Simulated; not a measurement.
**SnO, response to strain**

Base system: SnO in the litharge type structure (space group P4/nmm, No. 129; a = 3.8371 Å, c = 4.7586 Å; layered, stacked along the Cartesian z axis). Axes: x, y, z lie along a, b, c of the conventional cell.

Strains are applied to the cell and any free atomic positions relax; under biaxial strain the out-of-plane vector relaxes too.

Method: PBE-D3(BJ)/PAW, no spin-orbit coupling.

Computed cases, in order: biaxial strain −0.73 %, plane normal [001]; biaxial strain −0.38 %, plane normal [001]; the unstrained base; biaxial strain +1.21 %, plane normal [001]; biaxial strain +1.80 %, plane normal [001].

Task: Between which two neighbouring cases does the band gap open or close?

Result: Between the unstrained base (zero) and biaxial strain +1.21 %, plane normal [001] (0.18 eV). The whole series: biaxial strain −0.73 %, plane normal [001]: zero; biaxial strain −0.38 %, plane normal [001]: zero; the unstrained base: zero; biaxial strain +1.21 %, plane normal [001]: 0.18 eV; biaxial strain +1.80 %, plane normal [001]: 0.27 eV.

No phonon test of stability was made. The final runs are not spin-polarised. A zero or small gap of SnO can be the functional's error rather than a property of the material.
